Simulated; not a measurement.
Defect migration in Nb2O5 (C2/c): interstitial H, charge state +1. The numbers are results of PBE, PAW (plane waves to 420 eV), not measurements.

Cell of 112 host sites held at the relaxed PBE lattice; the Γ point alone; Fermi-Dirac width 0.01 eV, spin-restricted; finite-size errors left in. Static, classical nuclei. The charge state is imposed; whether it is stable for some Fermi level was not computed. Sites that were not tried may lie lower. The start lies 0.083 eV above the lowest site run (PBE).

Barriers: single points on a 2×2×2 k-point mesh shifted by half a step at the bands' geometries.

The step: H moves alone to another site. Atoms about the jump, Cartesian Å from the middle of the jump, before and after:

```tsv
atom	x0	y0	z0	x1	y1	z1
H1	0.34	0.00	0.63	-0.34	0.00	-0.63
O2	1.02	0.42	1.19	1.09	0.53	1.25
O3	-1.09	0.53	-1.25	-1.02	0.42	-1.19
O4	0.01	2.69	0.00	-0.01	2.69	0.00
O5	0.01	-2.21	0.01	-0.01	-2.21	-0.01
O6	-1.80	1.03	1.44	-1.81	1.04	1.45
O7	1.81	1.04	-1.45	1.80	1.03	-1.44
Nb8	1.84	2.09	0.02	1.81	2.08	0.04
Nb9	-1.81	2.08	-0.04	-1.84	2.09	-0.02
Nb10	1.13	-0.60	2.95	1.12	-0.48	2.76
Nb11	-1.12	-0.48	-2.76	-1.13	-0.60	-2.95
O12	-0.66	-1.12	2.72	-0.69	-1.13	2.74
O13	0.69	-1.13	-2.74	0.66	-1.12	-2.72
O14	2.80	-1.36	-0.65	2.81	-1.35	-0.64
O15	-2.81	-1.35	0.64	-2.80	-1.36	0.65
Nb16	1.82	-2.90	0.03	1.81	-2.88	0.03
Nb17	-1.81	-2.88	-0.03	-1.82	-2.90	-0.03
O18	2.10	-2.04	2.12	2.12	-2.02	2.09
O19	-2.12	-2.02	-2.09	-2.10	-2.04	-2.12
O20	3.60	1.11	0.69	3.63	1.12	0.68
O21	-3.63	1.12	-0.68	-3.60	1.11	-0.69
Nb22	-2.54	-0.46	2.70	-2.50	-0.49	2.71
Nb23	2.50	-0.49	-2.71	2.54	-0.46	-2.70
O24	2.09	2.88	2.07	2.11	2.93	2.08
O25	-2.11	2.93	-2.08	-2.09	2.88	-2.07
```

Question: Give the saddle-point geometry and the barrier.

Answer: 
```json
[
 {"atom": "H1", "x": "0.00", "y": "0.21", "z": "0.00"},
 {"atom": "O2", "x": "0.83", "y": "0.34", "z": "0.95"},
 {"atom": "O3", "x": "-0.83", "y": "0.34", "z": "-0.94"},
 {"atom": "O4", "x": "0.00", "y": "2.71", "z": "0.00"},
 {"atom": "O5", "x": "0.00", "y": "-2.29", "z": "0.00"},
 {"atom": "O6", "x": "-1.84", "y": "1.08", "z": "1.53"},
 {"atom": "O7", "x": "1.84", "y": "1.08", "z": "-1.52"},
 {"atom": "Nb8", "x": "1.84", "y": "2.12", "z": "-0.03"},
 {"atom": "Nb9", "x": "-1.84", "y": "2.12", "z": "0.04"},
 {"atom": "Nb10", "x": "1.10", "y": "-0.46", "z": "2.65"},
 {"atom": "Nb11", "x": "-1.10", "y": "-0.46", "z": "-2.64"},
 {"atom": "O12", "x": "-0.68", "y": "-1.12", "z": "2.75"},
 {"atom": "O13", "x": "0.68", "y": "-1.12", "z": "-2.74"},
 {"atom": "O14", "x": "2.80", "y": "-1.36", "z": "-0.69"},
 {"atom": "O15", "x": "-2.80", "y": "-1.36", "z": "0.70"},
 {"atom": "Nb16", "x": "1.82", "y": "-2.90", "z": "-0.02"},
 {"atom": "Nb17", "x": "-1.82", "y": "-2.90", "z": "0.02"},
 {"atom": "O18", "x": "2.10", "y": "-1.99", "z": "2.06"},
 {"atom": "O19", "x": "-2.10", "y": "-1.99", "z": "-2.05"},
 {"atom": "O20", "x": "3.56", "y": "1.09", "z": "0.65"},
 {"atom": "O21", "x": "-3.56", "y": "1.09", "z": "-0.65"},
 {"atom": "Nb22", "x": "-2.51", "y": "-0.47", "z": "2.75"},
 {"atom": "Nb23", "x": "2.51", "y": "-0.47", "z": "-2.75"},
 {"atom": "O24", "x": "2.07", "y": "2.87", "z": "2.03"},
 {"atom": "O25", "x": "-2.07", "y": "2.87", "z": "-2.02"}
]
```
It lies 0.73 eV above the start and 0.73 eV above the end. The saddle point's order was not checked, and it lies on a symmetry element of the cell, where a band can be held.
